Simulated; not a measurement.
**InN under a change: x(Ga) = 0.333, 12 atoms, Cm (arrangement A)**

Base system: InN in the wurtzite structure (space group P6_3mc, No. 186; a = 3.581 Å, c = 5.788 Å).

The other end (x = 1) is GaN in the wurtzite structure (space group P6_3mc, No. 186): 11.76 Å³/atom, gap 1.71 eV.

One thing is altered: Ga replaces 33.3 % of the In, ordered in a cell of 12 atoms (starting symmetry Cm) and fully relaxed.

Computed with plane-wave PAW DFT at the PBE level (unnamed code 420 eV), spin-orbit coupling left out. Settings: 10×10×4 k-points, 0.05 eV Fermi–Dirac smearing, for the changed cell.

The volume per atom shrinks by 1.547 Å³ (16.06 Å³ → 14.52 Å³) and the band gap goes from zero to 0.09 eV (uncertain: the Fermi level lies in a band; the changed cell). The mixing energy comes out as +0.03 eV/atom (to 0.01 eV only: unlike meshes or grids) and the deviation of the volume from the linear (Vegard-type) interpolation is -0.8 %. The mean first-shell distances comes out as In–N 2.173 Å (end compound 2.183 Å), Ga–N 2.002 Å (end compound 1.967 Å).

Each cell is one ordered arrangement of few atoms, which overstates ordering effects compared with a random alloy. Whether these cells are dynamically stable was not tested. All final runs are without spin polarisation. A zero or small gap of In2GaN3 and InN can be the functional's error rather than a property of the material.
